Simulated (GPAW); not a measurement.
# Converging the plane-wave cutoff: CdSe (P3m1, 4 atoms in the cell)

```xyz
4
Lattice="2.1435 -3.7127 0.0000 2.1435 3.7127 0.0000 0.0000 0.0000 6.9890" Properties=species:S:1:pos:R:3 pbc="T T T"
Cd     2.1435    -1.2376     3.5445
Cd     2.1435     1.2376     0.0000
Se     2.1435    -1.2376     6.1223
Se     2.1435     1.2376     2.6279
```

Level of theory: PBEsol, GPAW PAW datasets PBEsol (made by gpaw-setup) (plane waves; GPAW).

Base settings: mode = pw; ecut = 600 eV; xc = PBEsol; kpts = 3 3 2; mesh shift (steps) = 0 0 0; occupations.name = fermi-dirac; occupations.width = 0.05 eV; nbands = -8; convergence.density = 1e-05 e/electron; convergence.bands = -6.

The second cell is the first with its lattice scaled by 0.98.

The mesh stays at the base's, so the ladder's end is converged at best in this setting alone.

Only quantities that move along the ladder and can be compared are tabulated; the gap is left out on so coarse a mesh.

The count of work is k-points × plane waves × bands × iterations; it is no time. Core times come from one kind of shared machine, to one figure; runs under 30 s give none.

The starting cell has typed, rounded lattice constants, without a prior relaxation at this level. Its lattice was rescaled by up to half a per cent. One atom was moved a little off its site on purpose.

```csv
ecut,free energy less the last step's (meV/atom),energy of the compressed cell less the first (meV/atom),pressure (GPa),largest difference of a force vector from the last step's (eV/Å),count of work / last,core time / last (rough)
210 eV,393.22,37.17,-5.18,0.011,0.049,–
240 eV,298.74,26.90,0.17,0.023,0.067,–
270 eV,275.97,28.20,-0.17,0.003,0.075,–
300 eV,232.35,27.17,-1.25,0.005,0.097,–
330 eV,174.01,25.34,-1.73,0.004,0.13,–
360 eV,114.21,27.88,-1.54,0.003,0.11,–
420 eV,38.82,28.02,-0.42,0.002,0.14,–
480 eV,9.80,27.50,0.42,0.002,0.17,–
540 eV,1.80,27.74,0.78,0.002,0.20,–
600 eV,0.49,27.67,0.86,0.001,0.24,–
660 eV,0.40,27.65,0.88,0.001,0.31,0.4
720 eV,0.35,27.67,0.87,0.001,0.35,0.4
810 eV,0.21,27.64,0.87,0.001,0.44,0.4
900 eV,0.07,27.65,0.87,0.000,0.49,0.5
1050 eV,0.01,27.64,0.87,0.001,0.65,0.6
1200 eV,-0.01,27.65,0.87,0.001,0.79,0.7
1440 eV,0.00,27.65,0.87,0.000,1.0,1
```

Coarsest ecut that holds the free energy within 2 meV/atom of the last step, with all finer ones: 540 eV, at 0.20 of the last step's count of work; the step before is off by 9.8 meV/atom.

Coarsest ecut that holds the forces within 0.02 eV/Å of the last step, with all finer ones: 270 eV, at 0.075 of the last step's count of work; the step before is off by 0.023 eV/Å.

Coarsest ecut that holds the pressure within 0.05 GPa of the last step, with all finer ones: 600 eV, at 0.24 of the last step's count of work; the step before is off by 0.09 GPa.

The energy difference between the two cells stays within 1 meV/atom of the last step's from 360 eV on, the total only from 600 eV on: much of the error is common to both cells and cancels.

At the lowest cutoff the pressure lies 6.1 GPa under the last step's, the usual sign of Pulay stress in an incomplete plane-wave basis.
